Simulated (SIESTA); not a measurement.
SIESTA 5.4.2, DFT, PBE, numerical atomic orbitals DZP, PseudoDojo PBE standard norm-conserving (rewritten from UPF to PSML): WO3 (from the phase in space group 221, mp-19390), 4 atoms, spin-polarised from a ferromagnetic start (2 μB on W), ending non-magnetic. Basis and mesh were picked for this test and aren't claimed converged.

- cell = 3.81, 3.81, 3.81 Å; 90, 90, 90°
- task = scf
- k mesh = 6×6×6
- PAO.BasisSize = DZP
- PAO.EnergyShift = 0.01 Ry
- MeshCutoff = 300 Ry
- ElectronicTemperature = 300 K
- MaxSCFIterations = 200
- SCF.DM.Tolerance = 0.0001
- Spin = polarized
- Diag.ParallelOverK = true
- SolutionMethod = diagon (default)
- Diag.Algorithm = Divide-and-Conquer (default)
- SCF.H.Tolerance = 0.001 eV (default)
- SCF.Mixer.Variant = stable (default)
- k-points (for each spin) = 132
- basis orbitals = 58
- electrons = 32
- real-space mesh = 40×40×40

Settings of this run: SCF.Mixer.Method = Pulay, SCF.Mixer.Weight = 0.02, SCF.Mixer.History = 6, SCF.Mixer.Restart = 0, SCF.Mix.Spin = all, SCF.Mix = Hamiltonian; 2 ranks.

| iteration | FreeEng (eV) | dDmax | dHmax (eV) |
|---|---|---|---|
| 1 | -3396.625459 | 0.933783 | 19.440008 |
| 2 | -3398.095106 | 0.005156 | 18.613238 |
| 3 | -3410.468662 | 0.125016 | 4.383670 |
| 4 | -3405.632021 | 0.097902 | 13.324294 |
| 5 | -3411.256044 | 0.102852 | 5.314230 |
| 6 | -3411.659804 | 0.003719 | 4.506022 |
| 7 | -3412.566559 | 0.034369 | 0.854028 |
| 8 | -3412.489738 | 0.016997 | 1.380196 |
| 9 | -3412.570915 | 0.010043 | 0.407400 |
| 10 | -3412.516728 | 0.003648 | 0.947369 |
| 11 | -3411.376550 | 0.034055 | 4.492376 |
| 12 | -3412.350592 | 0.019866 | 1.952490 |
| 13 | -3412.587629 | 0.013092 | 0.179874 |
| 14 | -3412.589168 | 0.001178 | 0.026468 |
| 15 | -3412.589123 | 0.000307 | 0.054006 |
| 16 | -3412.589207 | 0.000279 | 0.054368 |
| 17 | -3412.589400 | 0.000617 | 0.021586 |
| 18 | -3412.588663 | 0.000724 | 0.116441 |
| 19 | -3412.589417 | 0.000545 | 0.015418 |
| 20 | -3412.589430 | 0.000125 | 0.002787 |
| 21 | -3412.589430 | 0.000011 | 0.002785 |
| 22 | -3412.589431 | 0.000095 | 0.002446 |
| 23 | -3412.589431 | 0.000008 | 0.002740 |
| 24 | -3412.589431 | 0.000145 | 0.001926 |
| 25 | -3412.589431 | 0.000004 | 0.001925 |
| 26 | -3412.589432 | 0.000040 | 0.001443 |
| 27 | -3412.589432 | 0.000006 | 0.001346 |
| 28 | -3412.589432 | 0.000009 | 0.001292 |
| 29 | -3412.589432 | 0.000009 | 0.001298 |
| 30 | -3412.589432 | 0.000081 | 0.000713 |

It converged after 30 SCF iterations.

### Question
The cycle is slow. Which setting should be changed?

### Answer
Several could match; the one computed here: SCF.Mixer.Weight = 0.8 (10 SCF iterations) or SCF.Mixer.Weight = 0.5 (13 SCF iterations), all else kept. The other changes of this size gave: SCF.Mixer.Weight = 0.25 (16). The first change moves the result by: energy equal as printed, pressure under 0.001 GPa, site moments under 0.001 μB. Counts are of single runs.
